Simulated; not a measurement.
```xyz
16
Lattice="-0.0052 -4.4625 -4.4605 -0.0072 4.4271 -4.4234 6.1548 0.0486 4.4459" Properties=species:S:1:pos:R:3 pbc="T T T"
Mo     1.5879    -1.0771    -3.3275
Mo     6.1104     1.1631     1.0779
Mo     6.1967    -3.2495     1.1051
Mo     4.5743    -1.0923     1.0719
Mo     3.0432     1.1462    -3.4049
Mo     3.1073    -3.3455    -3.3128
Mo     1.4598     3.3529    -3.2893
Ru     4.5630    -0.9880    -3.1588
Mo     2.9610    -1.1590    -1.0937
Ru     1.6498     1.1348    -1.1345
Mo     1.4750     1.0648    -5.5529
Ru    -0.0586     3.2567    -5.5723
Ru     4.4885     0.9923    -1.1917
Mo     4.6752    -3.2930    -1.1044
Mo     3.2385     3.3363    -1.0923
Mo     0.0674    -1.1376    -5.5238
```

Level of theory: r2SCAN (plane waves to 500 eV, PAW). Scalar-relativistic, without spin–orbit coupling; the runs are not spin-polarised. Its k-point mesh 6×6×6, Fermi–Dirac width 0.05 eV.

### Question
Give the composition and order of this alloy cell, and its volume and bond lengths.

### Answer
A 16-atom cell of (Ru,Mo) started in the hexagonal close-packed structure, site fractions Ru 0.250, Mo 0.750, short-range order -0.06 in the first shell of the mixed sites of the starting structure (0 is random, a negative value favours unlike neighbours), space group P1 at the end.
The volume per atom comes out as 15.17 Å³, the Mo–Mo bonds is 2.888 Å on average, from 2.614 to 3.265 (62) and the Mo–Ru bonds comes out as 2.869 Å on average, from 2.619 to 3.257 (44). The Ru–Ru bonds is 2.952 Å on average, from 2.792 to 3.519 (6). The pairs counted reach past the closest contacts, so these averages are not pure nearest-neighbour distances: the single Ru–Ru pair at 3.519 Å alone makes the Ru–Ru average the longest of the three. The cell has relaxed out of hexagonal close packing into a distorted body-centred cubic arrangement, to which the volume and bond lengths belong. The check of the starting structure type is therefore not passed: over a tenth of the atoms count other neighbours than the ideal type within 1.2 times their shortest bond (scaled by covalent radii), so no mixing enthalpy is given.
